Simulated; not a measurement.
Cells marked so need not be the phases stable at ambient conditions, and some may be hypothetical.

 Where the default PAW files enter, the runs use the earlier of the program's two default sets.

No gap correction and no spin-orbit coupling; mid-gap values are interpolated between computed energies.

A. Mg(AlC)₂ (P-3m1, not sure to be the ambient phase, 5 atoms a cell, 11.6 Å³ an atom, -3 GPa at this level), along the normal of (111)
B. CsBr (Pm-3m, CsCl type, 2 atoms a cell, 40.5 Å³ an atom), along the normal of (111)
C. CsAu (Pm-3m, CsCl type, not sure to be the ambient phase, 2 atoms a cell, 39.3 Å³ an atom), along the normal of (111)
D. RbAlF4 (P4/mmm, not sure to be the ambient phase, 6 atoms a cell, 13.9 Å³ an atom), along the normal of (111)
E. SiO$_{2}$ (P4_2/mnm, rutile, 6 atoms a cell, 8.0 Å³ an atom, -10 GPa at this level), along the normal of (100)

**Question.** Put the candidates in order of mid-gap decay constant of the slowest evanescent state, lowest first, for r2SCAN.

**Answer.** C (0.14 1/Å), A (0.22 1/Å), B (0.33 1/Å), E (0.41 1/Å), D (0.54 1/Å)
